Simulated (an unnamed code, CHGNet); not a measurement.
**Rh₂Ge (Pnma, No. 62, 12 atoms in the cell; start mp-22585): volume per atom by level of theory**

No measured value is used here.

```csv
level (code),value (Å³/atom)
CHGNet-r²SCAN,14.14
LDA (unnamed code),13.40
PBE (unnamed code),14.25
PBE-D4 (unnamed code),13.77
r²SCAN (unnamed code),13.91
```

The crystal itself was run without spin with LDA, PBE, PBE-D4, r²SCAN; a magnetic state was not tried in these runs. CHGNet-r²SCAN: the cell has another shape than the first-principles one, perhaps another minimum in the same group. CHGNet-r²SCAN, LDA, PBE, PBE-D4, r²SCAN: the relaxation could not lower the start's symmetry, so the cell can be a saddle point above a distorted one. The unnamed code's density-functional and Hartree–Fock values are scalar-relativistic unless marked +SOC, with PAW data made under PBE.

Machine-learned potentials (CHGNet-r²SCAN) are trained on DFT data: a solid inside that data is no test of them.

A start named mp-… is a Materials Project structure, which need not be a measured phase.

The unnamed code is a program for electronic structure.
